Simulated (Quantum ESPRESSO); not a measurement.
```yaml
crystal:
  lattice:
    - [-1.77444, 1.77444, 4.47660]
    - [1.77444, -1.77444, 4.47660]
    - [1.77444, 1.77444, -4.47660]
  atoms:
    - { symbol: Sc, position: [0.01675, 0.01675, 0.00000] }
    - { symbol: Ag, position: [0.66664, 0.66664, 0.00000] }
    - { symbol: Ag, position: [0.33336, 0.33336, 0.00000] }
```

Computed with LDA (PZ), GBRV 1.5 ultrasoft (LDA) pseudopotentials (plane waves; Quantum ESPRESSO 7.5).

The set-up and first iterations of a Quantum ESPRESSO log for ScAg₂ (I4mm, 3 atoms in the cell):

```
     Message from routine setup:
     using ibrav=0 with symmetry is DISCOURAGED, use correct ibrav instead
     G-vector sticks info
     --------------------
     sticks:   dense  smooth     PW     G-vecs:    dense   smooth      PW
     Sum        2547    1271    451                51353    18107    3863

     bravais-lattice index     =            0
     lattice parameter (alat)  =       9.6980  a.u.
     unit-cell volume          =     380.4749 (a.u.)^3
     number of atoms/cell      =            3
     number of atomic types    =            2
     number of electrons       =        49.00
     number of Kohn-Sham states=           30
     kinetic-energy cutoff     =      50.0000  Ry
     charge density cutoff     =     400.0000  Ry
     scf convergence threshold =      1.0E-11
     mixing beta               =       0.4000
     number of iterations used =            8  plain     mixing
     energy convergence thresh.=      1.0E-04
   [... lines left out ...]
     Using radial grid of  887 points,  6 beta functions with:
     Q(r) pseudized with  6 coefficients,  rinner =    1.300   1.300   1.300
                                                       1.300   1.300

     atomic species   valence    mass     pseudopotential
     Sc               11.00    44.95590     Sc( 1.00)
     Ag               19.00   107.86820     Ag( 1.00)

      8 Sym. Ops. (no inversion) found

   Cartesian axes

     site n.     atom                  positions (alat units)
         1        Sc     tau(   1) = (   0.0000000   0.0000000   0.0292289  )
         2        Ag     tau(   2) = (   0.0000000   0.0000000   1.1630137  )
         3        Ag     tau(   3) = (   0.0000000   0.0000000   0.5815767  )

     number of k points=    30  Fermi-Dirac smearing, width (Ry)=  0.0073
                       cart. coord. in units 2pi/alat
        k(    1) = (   0.0000000   0.0000000   0.0000000), wk =   0.0092593
        k(    2) = (   0.2410144   0.2410144   0.0000000), wk =   0.0370370
        k(    3) = (   0.4820288   0.4820288   0.0000000), wk =   0.0370370
   [... 27 lines left out ...]

     Dense  grid:    51353 G-vectors     FFT dimensions: (  64,  64,  64)

     Smooth grid:    18107 G-vectors     FFT dimensions: (  45,  45,  45)

     Initial potential from superposition of free atoms

     starting charge      47.9979, renormalised to      49.0000
     Self-consistent Calculation

     iteration #  1     ecut=    50.00 Ry     beta= 0.40

     total energy              =    -684.04874999 Ry
     estimated scf accuracy    <       4.49186484 Ry

     iteration #  2     ecut=    50.00 Ry     beta= 0.40

     total energy              =    -685.65779532 Ry
     estimated scf accuracy    <       1.85409066 Ry

     iteration #  3     ecut=    50.00 Ry     beta= 0.40

     total energy              =    -685.72101254 Ry
     estimated scf accuracy    <       0.18703293 Ry
```

Q: The run is a relaxation of the atoms in a fixed cell, with a force threshold of 3.9e-05 Ry/bohr. How does it end?

A: The relaxation ended unconverged. It gives no final result for the task that was set. BFGS gave up with the forces still above the threshold ("history already reset at previous step"). It had also warned: bfgs curvature condition failed, Theta= 0.958. The log goes on:

```
   [... 9 blocks of this kind left out ...]

     iteration # 13     ecut=    50.00 Ry     beta= 0.40

     total energy              =    -685.79973281 Ry
     estimated scf accuracy    <          1.2E-10 Ry

     iteration # 14     ecut=    50.00 Ry     beta= 0.40
     End of self-consistent calculation

     the Fermi energy is    14.4671 ev

!    total energy              =    -685.79973281 Ry
     estimated scf accuracy    <          9.4E-12 Ry
     smearing contrib. (-TS)   =      -0.00344160 Ry
     internal energy E=F+TS    =    -685.79629120 Ry

     convergence has been achieved in  14 iterations

     Forces acting on atoms (cartesian axes, Ry/au):

     atom    1 type  1   force =     0.00000000    0.00000000   -0.03005918
     atom    2 type  2   force =     0.00000000    0.00000000    0.01462781
     atom    3 type  2   force =     0.00000000    0.00000000    0.01543137

     Total force =     0.036819     Total SCF correction =     0.000020

     BFGS Geometry Optimization
     Energy error            =      1.4E-03 Ry
     Gradient error          =      3.0E-02 Ry/Bohr

     number of scf cycles    =   1
     number of bfgs steps    =   0

     energy             new  =    -685.7997328062 Ry

   [... lines left out ...]
     the Fermi energy is    14.4655 ev
!    total energy              =    -685.80394680 Ry
     Total force =     0.000194     Total SCF correction =     0.000000
   [... lines left out ...]
     bfgs failed after  10 scf cycles and   7 bfgs steps, convergence not achieved
     (criteria: energy <  1.0E-04 Ry, force <  3.9E-05 Ry/Bohr)

     End of BFGS Geometry Optimization

     Final energy             =    -685.8039467993 Ry

     File ./tmp/scag2.bfgs deleted, as requested
Begin final coordinates

ATOMIC_POSITIONS (crystal)
Sc               0.0055763113        0.0055763113       -0.0000000000
Ag               0.6722440753        0.6722440753       -0.0000000000
Ag               0.3389336133        0.3389336133        0.0000000000
End final coordinates

   JOB DONE.
```

The starting cell comes from a database of computed structures (which also holds hypothetical and non-ambient phases and stackings), without a prior relaxation at this level. Its lattice was rescaled by up to half a per cent. For this run, on top of that: one atom moved by 0.15 angstrom.

The run was DFT, LDA (PZ), plane waves, GBRV 1.5 ultrasoft (LDA) pseudopotentials. Main settings of its input:

```
key                                                             value
-------------  ------------------------------------------------------
ecutwfc                                                         50 Ry
ecutrho                                                        400 Ry
occupations                                                  smearing
smearing                                                  fermi-dirac
degauss                                                  0.0073499 Ry
potentials     {Sc: sc_lda_v1.uspp.F.UPF, Ag: ag_lda_v1.4.uspp.F.UPF}
K_POINTS                                        automatic 6 6 6 0 0 0
forc_conv_thr                                         3.9e-05 Ry/bohr
conv_thr                                                     1e-11 Ry
mixing_beta                                                       0.4
```
